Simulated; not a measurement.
The reference is an 8-atom supercell of CoSi (space group P2_13, No. 198; non-magnetic) at its relaxed geometry.

```yaml
crystal:
  lattice:
    - [4.38611, 0.00000, 0.00000]
    - [0.00000, 4.38611, 0.00000]
    - [0.00000, 0.00000, 4.38611]
  atoms:
    - { symbol: Co, position: [0.14560, 0.14560, 0.14560] }
    - { symbol: Co, position: [0.64560, 0.35440, 0.85440] }
    - { symbol: Co, position: [0.85440, 0.64560, 0.35440] }
    - { symbol: Co, position: [0.35440, 0.85440, 0.64560] }
    - { symbol: Si, position: [0.84331, 0.84331, 0.84331] }
    - { symbol: Si, position: [0.34331, 0.65669, 0.15669] }
    - { symbol: Si, position: [0.15669, 0.34331, 0.65669] }
    - { symbol: Si, position: [0.65669, 0.15669, 0.34331] }
```

Calculations: unnamed code, PBEsol, PAW, cutoff 420 eV, no spin-orbit coupling, earlier PAW set.

For the base:

- Pressure = 0.0 GPa

The change: a neutral Co interstitial (started 1.58 Å from the nearest host atom), atoms relaxed at fixed cell, starting from a slightly rattled geometry.

Question: Predict the new pressure.

Answer: The pressure goes from zero to 46.4 GPa.

Question: How does this affect the final site of the added atom?

Answer: The final site of the added atom comes out as a nearest shell of 3 Si at 2.08 Å and 4 Co at 2.29–2.41 Å.

Other magnetic orders, which the real material may have, were not ruled out. The cell is small, so the values are those of an ordered compound at a high defect concentration; dilute-limit values will differ. Seeded moments were not kept for Co interstitial (started 1.58 Å from the nearest host atom) and the base. Spin-polarised in the final run: Co interstitial (started 1.58 Å from the nearest host atom); the other runs are not. The defect cell is spin-polarised and ends with 0.0 μB.
